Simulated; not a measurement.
Consider this model of liquid or glassy (it is in mid-quench) Cu₂₀Sn₁₀O₃₀. The frame is taken from the quench, at a set temperature of 1232 K (mean kinetic temperature of the ramp that ends there 1396 K), run with the CHGNet potential and a short-range wall. O atoms were pushed apart under 1.9 Å during the dynamics, to hinder bonds among them. The volume is set by the preparation, not predicted. It is a model cell: composition and starting density were chosen by hand, and all elements were melted together. Levels lie close to the Fermi energy in this frame, and no moments were tried. The stretch lasted under a few ps.

```xyz
60
Lattice="9.4397 0.0000 0.0000 0.0000 9.4397 0.0000 0.0000 0.0000 9.4397" Properties=species:S:1:pos:R:3 pbc="T T T"
Cu     1.6315     9.0691     3.6282
Cu     8.9524     3.9369     2.4245
Cu     3.9556     3.8972     3.3311
Cu     1.0037     6.3791     3.0531
Cu     3.3818     9.1974     0.1108
Cu     2.5440     4.0475     5.7140
Cu     7.5364     2.3824     1.2482
Cu     7.2779     2.9343     3.9500
Cu     1.3388     2.0875     4.1048
Cu     2.4681     8.0652     7.0146
Cu     0.5831     9.1332     1.2247
Cu     9.1965     8.4134     6.4352
Cu     8.1554     0.6970     3.8628
Cu     7.9139     0.4799     9.3134
Cu     5.5831     8.0110     1.0456
Cu     3.4515     7.3126     1.8776
Cu     2.6240     7.0750     4.6210
Cu     0.9862     0.1041     8.0970
Cu     3.1101     1.6437     2.0929
Cu     0.2875     2.4368     8.8046
Sn     6.2937     5.4889     1.0580
Sn     9.0588     4.8049     5.2870
Sn     2.7671     3.8199     1.0376
Sn     5.9305     5.7791     4.5272
Sn     5.1063     9.2117     4.5602
Sn     6.3652     8.9540     7.4896
Sn     7.1948     3.6445     8.0473
Sn     9.3826     6.3418     8.6981
Sn     3.9793     5.9766     7.9342
Sn     4.0666     1.7958     7.8171
O      8.5089     8.6216     7.9782
O      5.0302     7.2795     3.0617
O      6.0096     2.1348     8.5915
O      6.3360     1.1521     3.9033
O      4.9051     7.9388     8.6725
O      9.3446     3.1997     4.2463
O      3.1795     8.8695     4.7503
O      2.4567     9.1288     1.8801
O      9.1009     5.1198     7.1447
O      8.5805     0.6967     1.6002
O      3.4031     4.0708     7.4918
O      0.1384     9.0710     4.7907
O      1.4938     5.2807     4.6187
O      4.2254     6.0747     5.6572
O      6.3059     5.2994     8.2413
O      6.8680     3.7945     5.7703
O      3.9346     5.8294     0.6261
O      7.8214     6.0881     4.2530
O      0.8572     3.8597     0.2239
O      3.3981     2.3181     4.0436
O      7.3815     7.0526     1.2905
O      6.4186     7.7636     5.7672
O      8.2889     1.9389     7.5298
O      3.5880     2.0309     0.3047
O      1.4000     6.9953     1.3174
O      1.9389     6.5361     7.7953
O      2.0776     1.3832     7.2024
O      5.0914     0.7352     6.4550
O      5.8558     4.3570     2.7969
O      7.9733     4.1340     0.5331
```

Level of theory: PBE, scalar-relativistic without spin-orbit coupling (plane waves to 420 eV, PAW). Sampling: the zone centre alone; Fermi-Dirac width 0.1 eV; no spin polarisation. One k-point is coarse where levels lie close to the Fermi energy, as here: forces can move by some tenths of an eV/Å on a denser mesh.

Task: What static pressure (without the ions' kinetic part) does the frame have on this sampling and cutoff?

Result: 0.61 GPa

Task: Predict the force on each atom.

Result: 
| atom | Fx | Fy | Fz |
|---|---|---|---|
| Cu1 | -1.47 | 0.34 | -0.17 |
| Cu2 | 0.62 | 0.01 | -0.72 |
| Cu3 | 0.86 | -0.18 | -0.12 |
| Cu4 | 0.43 | -0.35 | -1.20 |
| Cu5 | 0.09 | -0.63 | -0.27 |
| Cu6 | 0.72 | 0.10 | 0.35 |
| Cu7 | 0.45 | -0.73 | 0.69 |
| Cu8 | -0.93 | -0.29 | 0.23 |
| Cu9 | 1.76 | -0.19 | 0.19 |
| Cu10 | 0.08 | 1.45 | -1.15 |
| Cu11 | 1.17 | -1.03 | 0.42 |
| Cu12 | 0.88 | 0.46 | -3.59 |
| Cu13 | 1.11 | -1.35 | 0.21 |
| Cu14 | 0.13 | 0.33 | -0.60 |
| Cu15 | 0.90 | 0.41 | 0.56 |
| Cu16 | -1.73 | -0.30 | 0.30 |
| Cu17 | 0.45 | -1.35 | 0.75 |
| Cu18 | 0.28 | 1.22 | 0.32 |
| Cu19 | 0.14 | -0.92 | 2.24 |
| Cu20 | -0.75 | -1.13 | -1.60 |
| Sn21 | -0.24 | -1.27 | -0.41 |
| Sn22 | -1.95 | 1.38 | -0.51 |
| Sn23 | -1.31 | 2.04 | -1.18 |
| Sn24 | -0.93 | 0.42 | 0.98 |
| Sn25 | 0.85 | -1.29 | -0.23 |
| Sn26 | 0.22 | -0.84 | -0.35 |
| Sn27 | 1.80 | -2.99 | -3.76 |
| Sn28 | 1.49 | 0.59 | 2.04 |
| Sn29 | 0.60 | -0.65 | -0.90 |
| Sn30 | -1.52 | 2.49 | -0.72 |
| O31 | -0.68 | -1.53 | 2.31 |
| O32 | 0.59 | 0.55 | 0.65 |
| O33 | -1.82 | -0.42 | 0.47 |
| O34 | 0.26 | 0.06 | -0.67 |
| O35 | -0.37 | 0.73 | -0.91 |
| O36 | -1.02 | -1.12 | -1.53 |
| O37 | -0.18 | -0.18 | 1.15 |
| O38 | 0.69 | 0.91 | -0.16 |
| O39 | -0.76 | -0.69 | 1.67 |
| O40 | -1.31 | 0.81 | 0.90 |
| O41 | 0.34 | -1.66 | 0.10 |
| O42 | -0.07 | 0.38 | -1.23 |
| O43 | 0.11 | 1.45 | -0.36 |
| O44 | -0.06 | -0.22 | 0.46 |
| O45 | -2.49 | 2.74 | 1.45 |
| O46 | 0.52 | 1.36 | -0.33 |
| O47 | 0.97 | -1.53 | -0.13 |
| O48 | 2.05 | -0.47 | -0.23 |
| O49 | 2.40 | 1.05 | 1.47 |
| O50 | -1.67 | -0.95 | -0.22 |
| O51 | 0.09 | 0.72 | -0.43 |
| O52 | -0.86 | 1.81 | 0.09 |
| O53 | 1.14 | 0.62 | 0.93 |
| O54 | -0.34 | -0.24 | 0.46 |
| O55 | -0.93 | -0.20 | 0.22 |
| O56 | 0.22 | -0.30 | 0.36 |
| O57 | 1.09 | -0.45 | 0.68 |
| O58 | 0.21 | -0.50 | -0.33 |
| O59 | -0.51 | 0.70 | 0.20 |
| O60 | -1.81 | 0.79 | 1.20 |
(forces in eV/Å)
